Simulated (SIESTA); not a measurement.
# Worked example: self-consistent single point of a (001) slab of Hf (cut from a parent of space group no. 194; 4 atoms in the cell) in SIESTA

Level of theory: GGA PBE, numerical atomic orbitals TZP, PseudoDojo PBE standard norm-conserving potentials (rewritten from UPF to PSML) (SIESTA).

This input was run:

```
# files in the folder: Hf.psml (PseudoDojo PBE standard)
SystemName  Hf
SystemLabel Hf

NumberOfAtoms                4
NumberOfSpecies              1
%block ChemicalSpeciesLabel
  1 72 Hf
%endblock ChemicalSpeciesLabel
LatticeConstant              1.0 Ang
%block LatticeVectors
     3.242500000    0.000000000    0.000000000
    -1.621250000    2.808088000    0.000000000
     0.000000000    0.000000000   19.567600000
%endblock LatticeVectors
AtomicCoordinatesFormat      Fractional
%block AtomicCoordinatesAndAtomicSpecies
     0.333333000    0.666667000    0.306629000  1
     0.666667000    0.333333000    0.435541000  1
     0.333333000    0.666667000    0.564459000  1
     0.666667000    0.333333000    0.693371000  1
%endblock AtomicCoordinatesAndAtomicSpecies

XC.functional                GGA
XC.authors                   PBE
PAO.BasisSize                TZP
PAO.EnergyShift              0.01 Ry
MeshCutoff                   400 Ry
%block kgrid.MonkhorstPack
    9   0   0  0.0
    0   9   0  0.0
    0   0   1  0.0
%endblock kgrid.MonkhorstPack
OccupationFunction           MP
OccupationMPOrder            0
ElectronicTemperature        0.05 eV

MaxSCFIterations             150
SCF.Mixer.Method             Broyden
SCF.Mixer.Weight             0.25
SCF.Mixer.History            6
SCF.DM.Tolerance             1.0E-04
Diag.ParallelOverK           true
WriteForces                  true
```

Log, with long lists cut:

```
reinit: Reading from file input.fdf

reinit: System Name: Hf
reinit: System Label: Hf

coor:   Atomic-coordinates input format  =     Fractional

siesta: Atomic coordinates (Bohr) and species
siesta:     -0.00000   3.53768  11.33834  1        1
siesta:      3.06372   1.76884  16.10518  1        2
siesta:     -0.00000   3.53768  20.87223  1        3
siesta:      3.06372   1.76884  25.63906  1        4

siesta: System type = slab

initatomlists: Number of atoms, orbitals, and projectors:      4   100   128

siesta: ******************** Simulation parameters ****************************
redata: Spin configuration                          = none
redata: Time-Reversal Symmetry                      = T
redata: Number of Atomic Species                    =        1
redata: Mesh Cutoff                                 =   400.0000 Ry
redata: Net charge of the system                    =     0.0000 |e|
redata: Min. number of SCF Iter                     =        0
redata: Max. number of SCF Iter                     =      150
redata: SCF convergence failure will abort job
redata: SCF mix quantity                            = Hamiltonian
redata: Mix DM or H after convergence               =   F
redata: Recompute H after scf cycle                 =   F
redata: Mix DM in first SCF step                    =   T
redata: No kicks to SCF
redata: DM Mixing Weight for Kicks                  =     0.5000
redata: Require Harris convergence for SCF          =   F
redata: Harris energy tolerance for SCF             =     0.000100 eV
redata: Require DM convergence for SCF              =   T
redata: DM tolerance for SCF                        =     0.000100
redata: Require EDM convergence for SCF             =   F
redata: EDM tolerance for SCF                       =     0.001000 eV
redata: Require H convergence for SCF               =   T
redata: Hamiltonian tolerance for SCF               =     0.001000 eV
redata: Require (free) Energy convergence for SCF   =   F
redata: (free) Energy tolerance for SCF             =     0.000100 eV
redata: Using DFT-D3 dispersion                     =   F
redata: Using Saved Data (generic)                  =   F
redata: Method of Calculation                       = Diagonalization
redata: Electronic Temperature                      =   580.2259 K
redata: Number of TDED substeps                     =        3
redata: Dynamics option                             = Single-point calculation
redata: Save all siesta data in one NC              =   F
redata: ***********************************************************************

%block SCF.Mixers
  Broyden
%endblock SCF.Mixers

%block SCF.Mixer.Broyden
  # Mixing method
  method broyden

  # Mixing options
  weight 0.2500
  weight.linear 0.2500
  weight.prime 0.2500
  history 6
%endblock SCF.Mixer.Broyden

DM_history_depth set to one: no extrapolation allowed by default for geometry relaxation
Size of DM history Fstack: 1
Total number of electrons:    48.000000
Total ionic charge:    48.000000

* ProcessorY, Blocksize:    1  64

* Orbital distribution balance (max,min):   100   100

 Kpoints in:           45 . Kpoints trimmed:           41

siesta: k-grid: Number of k-points = 41
siesta: k-points from Monkhorst-Pack grid
siesta: k-cutoff (effective) =     9.784 Ang
siesta: k-point supercell and displacements
siesta: k-grid:     9     0     0      0.000
siesta: k-grid:     0     9     0      0.000
siesta: k-grid:     0     0     1      0.000

diag: Algorithm                                     = D&C
diag: Parallel over k                               =   F
diag: Use parallel 2D distribution                  =   F
diag: Parallel block-size                           = 64
diag: Parallel distribution                         =     1 x     1
diag: Used triangular part                          = Lower
diag: Absolute tolerance                            =  0.100E-15
diag: Orthogonalization factor                      =  0.100E-05
diag: Memory factor                                 =  1.0000

superc: Internal auxiliary supercell:     5 x     5 x     1  =      25
superc: Number of atoms, orbitals, and projectors:    100   2500   3200

                        Single-point calculation

superc: Internal auxiliary supercell:     5 x     5 x     1  =      25
superc: Number of atoms, orbitals, and projectors:    100   2500   3200

outcell: Unit cell vectors (Ang):
        3.242500    0.000000    0.000000
       -1.621250    2.808088    0.000000
        0.000000    0.000000   19.567600

outcell: Cell vector modules (Ang)   :    3.242500    3.242501   19.567600
outcell: Cell angles (23,13,12) (deg):     90.0000     90.0000    120.0000
outcell: Cell volume (Ang**3)        :    178.1674
new_DM -- step:     1
Initializing Density Matrix...

Attempting to read DM from file... Failed...
DM filled with atomic data:

InitMesh: MESH = 36 x 36 x 240 = 311040
InitMesh: Mesh cutoff (required, used) =   400.000   415.766 Ry

stepf: Methfessel-Paxton step function
       Using Hermite-Gauss polynomials of order  0

        iscf     Eharris(eV)        E_KS(eV)     FreeEng(eV)     dDmax    Ef(eV) dHmax(eV)
   scf:    1    -6115.807421    -6128.239200    -6128.241467  1.484024 -2.563976 11.537729
   scf:    2    -5504.293389    -5942.891583    -5942.898622  0.558767 -2.162289 82.897186
   scf:    3    -6179.905145    -6131.102717    -6131.115492  0.474157 -2.757160 13.942990
   scf:    4    -6136.390421    -6134.405499    -6134.417729  0.056191 -3.073712  5.799286
   scf:    5    -6132.714970    -6134.624366    -6134.630625  0.075165 -3.334003  4.251885
   scf:    6    -6134.587734    -6135.083741    -6135.093998  0.033098 -3.244966  1.628548
   [... 11 lines left out ...]
   scf:   18    -6135.157172    -6135.157182    -6135.166018  0.000041 -3.244957  0.006031
   scf:   19    -6135.157192    -6135.157189    -6135.166017  0.000104 -3.245077  0.008429
   scf:   20    -6135.157169    -6135.157185    -6135.166015  0.000070 -3.245060  0.013431
   scf:   21    -6135.157183    -6135.157187    -6135.166019  0.000058 -3.245068  0.003164
   scf:   22    -6135.157189    -6135.157188    -6135.166019  0.000021 -3.245090  0.000990

SCF Convergence by DM+H criterion
max |DM_out - DM_in|         :     0.0000210705
max |H_out - H_in|      (eV) :     0.0009900919
SCF cycle converged after 22 iterations

Using DM_out to compute the final energy and forces

siesta: E_KS(eV) =            -6135.1572

siesta: E_KS - E_eggbox =     -6135.1572

siesta: Atomic forces (eV/Ang):
     1    0.000011   -0.000006    0.861443
     2   -0.000021    0.000011   -0.901745
     3    0.000021   -0.000011    0.900916
     4   -0.000011    0.000006   -0.860614
   Tot   -0.000000    0.000000    0.000000
   Max    0.901745
   Res    0.508882    sqrt( Sum f_i^2 / 3N )
   Max    0.901745    constrained

Stress tensor Voigt[x,y,z,yz,xz,xy] (kbar):       46.70       46.71       38.08       -0.00        0.00        0.01
(Free)E + p*V (eV/cell)    -6140.0402
Target enthalpy (eV/cell)    -6135.1660

siesta: Program's energy decomposition (eV):
siesta: Ebs     =     -1423.550517
siesta: Eions   =      7591.291717
siesta: Ena     =      1056.500113
siesta: Ekin    =      1559.490640
siesta: Enl     =       294.096585
siesta: Eso     =         0.000000
siesta: Edftu   =         0.000000
siesta: DEna    =        87.099758
siesta: DUscf   =         3.133778
siesta: DUext   =         0.000000
siesta: Ex      =     -1438.878940
siesta: Ec      =      -105.307405
siesta: Exc     =     -1544.186345
siesta: Eharris =     -6135.157189
siesta: Etot    =     -6135.157188
siesta: FreeEng =     -6135.166019

siesta: Atomic forces (eV/Ang):
siesta:      1    0.000011   -0.000006    0.861443
siesta:      2   -0.000021    0.000011   -0.901745
siesta:      3    0.000021   -0.000011    0.900916
siesta:      4   -0.000011    0.000006   -0.860614
siesta: ----------------------------------------
siesta:    Tot   -0.000000    0.000000    0.000000

siesta: Stress tensor (static) (eV/Ang**3):
siesta:     0.029147    0.000008    0.000000
siesta:     0.000008    0.029157   -0.000000
siesta:     0.000000   -0.000000    0.023768

siesta: Cell volume =        178.167407 Ang**3

siesta: Pressure (static):
siesta:                Solid            Molecule  Units
siesta:          -0.00029796         -0.00021152  Ry/Bohr**3
siesta:          -0.02735740         -0.01942051  eV/Ang**3
siesta:         -43.83138497        -31.11508150  kBar

siesta: Electric dipole (a.u.)  =   -0.000000   -0.000000   -0.000378
siesta: Electric dipole (Debye) =   -0.000000   -0.000000   -0.000961
```

The run converged in 22 iterations.

The starting cell comes from a database of computed structures (which also holds hypothetical and non-ambient phases and stackings), without a prior relaxation at this level. The slab is cut from that crystal, and its faces are unrelaxed. Its lattice was rescaled in the plane by a random factor within 2.5 % of one. Values carry the incompleteness of an atom-centred basis.

Cost on one core of a shared machine: roughly 40 s.
